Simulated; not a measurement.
# HgTe (P3₂21, No. 154; start mp-1071269; cinnabar type, HgTe's high-pressure form, relaxed here at zero pressure; the ambient phase is zincblende): properties by level of theory

```json
[
 {"level (code)": "LDA", "lattice parameter a (Å)": "4.438", "lattice parameter c (Å)": "10.056"},
 {"level (code)": "PBE", "lattice parameter a (Å)": "4.736", "lattice parameter c (Å)": "10.403"},
 {"level (code)": "PBEsol", "lattice parameter a (Å)": "4.514", "lattice parameter c (Å)": "10.152"},
 {"level (code)": "PBE-D3(BJ)", "lattice parameter a (Å)": "4.521", "lattice parameter c (Å)": "10.254"},
 {"level (code)": "PBE-D4", "lattice parameter a (Å)": "4.521", "lattice parameter c (Å)": "10.246"}
]
```

Caveats: the relaxation could not lower the start's symmetry, so the cell can be a saddle point above a distorted one (LDA, PBE, PBEsol, PBE-D3(BJ), PBE-D4). The program's density-functional and Hartree–Fock values are scalar-relativistic unless marked +SOC, with PAW data made under PBE.

The computed numbers hold no vibrational or temperature effects.

A start named mp-… is a Materials Project structure.

The program is a code for electronic structure.
